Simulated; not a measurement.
Structure of amorphous In9Ga9Zn9O36H (periodic cell):

```
Ga9In9Zn9HO36
1.0
    9.34528    -0.08057    -0.13002
   -0.08057     9.26158    -0.17049
   -0.13002    -0.17049     9.25087
In Ga Zn O H
9 9 9 36 1
Cartesian
  7.41011   1.49365   2.34391
  6.69429   2.79129   5.97881
  5.25575   5.96006   7.62196
  2.08378   8.16268   6.63705
  8.50991   5.78106   7.14831
  4.39472   0.12017   0.70428
  1.13220   7.81108   0.73734
  2.40132   4.60419   8.16156
  3.31106   5.48574   4.65301
  2.81685   9.08228   3.84639
  5.64010   7.88785   3.18115
  8.37881  -0.00175   8.02691
  6.85971   5.83036   4.62058
  4.36087   5.56734   1.37554
  8.64592   2.97655   8.79161
  0.73417   2.08656   6.30797
  1.46690   1.74149   2.48413
  4.57222   2.71377   3.43647
  0.44577   6.62955   3.78857
  5.22300   0.11398   6.97953
  1.44744   4.74791   1.81922
  2.34311   1.64756   8.64719
  6.94447   7.75457   0.41521
  7.66666   5.25766   1.43906
  5.60754   2.88610  -0.02134
  9.05355   3.73646   3.90281
  8.26206   8.87153   4.84891
  0.09227   7.72895   7.89944
  8.80891   3.30126   5.81765
  8.01611   0.11301   0.58339
  4.34655   1.36311   8.34707
  0.19231   1.57057   8.15548
  0.32146   4.59876   8.48293
  2.12462   7.35950   4.50541
  7.15028   5.88223   8.78661
  4.11786   4.49234   2.83991
  8.04791   3.29997   1.20322
  4.30413   3.61797   5.35679
  3.16228   6.08751   6.83267
  6.95130   2.76658   7.99442
  4.10079   8.56776   2.49033
  8.44132   6.78609   5.15074
  6.61662   5.01445   6.28373
  7.46214   4.72838   3.34645
  9.25191   1.89360   3.31143
  2.96495   1.74874   3.65025
  2.62611   6.07936   0.76852
  6.20488   2.09348   4.14100
  3.73433  -0.08634   5.78063
  5.25236   6.75428   4.60694
  1.78691   2.89636   1.03707
  5.33799   1.89592   1.69604
  0.05427   6.37805   1.86591
  7.18874   0.20453   6.59939
  4.47379   4.45628   8.98435
  2.30646   2.84764   6.97796
  2.30867   8.85540   8.77061
  5.86900   6.62930   1.72596
  1.45644   9.12890   2.33484
  1.40655   4.79180   3.80987
  5.24402   7.95448   8.35399
  7.22853   8.78477   3.19554
  0.79215   0.32864   5.73014
  3.60736   3.12339   5.88220
```

Method: PBE, scalar-relativistic without spin-orbit coupling (plane waves to 420 eV, PAW). Neutral PBE cell, which sets geometry, pressure and energy: sampling: a 2×2×2 Γ-centred mesh; Fermi-Dirac width 0.02 eV; collinear spin, started from a total moment of 1 μB. The usual formal charges leave 1 electrons over, so the level spacing at the Fermi energy parts defect or band states and needn't be the band gap.

A CHGNet melt-quench gave the starting glass, which DFT then relaxed. O atoms were pushed apart under 1.9 Å during the dynamics, to hinder bonds among them. The hot cell started wider than the set density and was brought back towards it in steps. It is the lowest in DFT energy of 2 quenches. It is a model cell: composition and starting density were chosen by hand, and all elements were melted together. No dispersion term was used. Its density started from a set value of 5.87 and ended at 5.87 g/cm³. The quench (nominally 440 K/ps over its main leg) was far faster than any real one, so the model tends to hold more defects than a real film. One small periodic cell is one sample of the glass; other quenches scatter about these values. The volume was held where the preparation left it and the shape relaxed.

Q: Give the pressure, the energy against reference phases and the spacing of the highest filled and lowest empty levels.

A: 
Pressure on a 2×2×2 Γ-centred mesh: 2.29 GPa
Largest force and stress component on that mesh (the relaxation ran on the zone centre alone): 0.10 eV/Å and 2.3 GPa
Energy relative to spinel ZnGa2O4 + bixbyite In2O3 + wurtzite ZnO + H2 gas (lowest mix at this level among the phases computed, not always the ambient ones): 15.6 kJ/mol-atom
Level spacing at the Fermi energy on a 2×2×2 Γ-centred mesh (PBE): within the smearing (under twice its width)
Net moment: 0.00 μB

The spare electrons fill defect levels or the bottom of the conduction band, and the levels at the Fermi energy are partly filled.

Neighbours within In-In 3.12 Å, In-Ga 2.90 Å, In-Zn 2.90 Å, In-O 2.50 Å, In-H 2.08 Å, Ga-Ga 2.68 Å, Ga-Zn 2.68 Å, Ga-O 2.30 Å, Ga-H 1.84 Å, Zn-Zn 2.68 Å, Zn-O 2.42 Å, Zn-H 1.84 Å, O-O 1.58 Å, O-H 1.16 Å, H-H 0.90 Å count as bonded. Two cations that share two anions don't count as bonded, nor two that share one unless they lie closer than In-In 3.04 Å, In-Ga 2.82 Å, In-Zn 2.82 Å, Ga-Ga 2.61 Å, Ga-Zn 2.61 Å, Zn-Zn 2.61 Å.
